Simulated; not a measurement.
The parent structure is SnTe in the rock salt structure (space group Fm-3m, No. 225; a = 6.409 Å). Axes: x, y, z lie along the cube axes.

Level of theory: PBE, PAW, 420 eV (no spin-orbit coupling).

Strains are applied to the cell and any free atomic positions relax; under biaxial strain the out-of-plane vector relaxes too.

One change was made to it. Results:

| quantity | base | after |
|---|---|---|
| pressure (mean of the normal stresses, compression positive) | 0.0 GPa | 0.4 GPa |
| band gap | 0.05 eV | zero |
| energy relative to the base (free energy F) | 0 meV/atom | +0.6 meV/atom |
| shortest interatomic distance | 3.205 Å | 3.189 Å |

Task: Name the change that was made.
(A) biaxial strain +3.00 %, plane normal [001], relaxed out of plane
(B) biaxial strain −1.00 %, plane normal [001], relaxed out of plane
(C) biaxial strain −0.50 %, plane normal [001], relaxed out of plane

Result: C, biaxial strain −0.50 %, plane normal [001], relaxed out of plane. For comparison, the energy relative to the base in the other runs: biaxial strain −1.00 %, plane normal [001], relaxed out of plane gives +2.5 meV/atom; biaxial strain +3.00 %, plane normal [001], relaxed out of plane gives +19 meV/atom.

With Te present, leaving out spin-orbit coupling can change the band edges. No phonon test of stability was made. The final runs are not spin-polarised. Gaps under 0.05 eV, about the width of the smearing, are given as zero. The zero or small gap of SnTe can change with the level of theory.
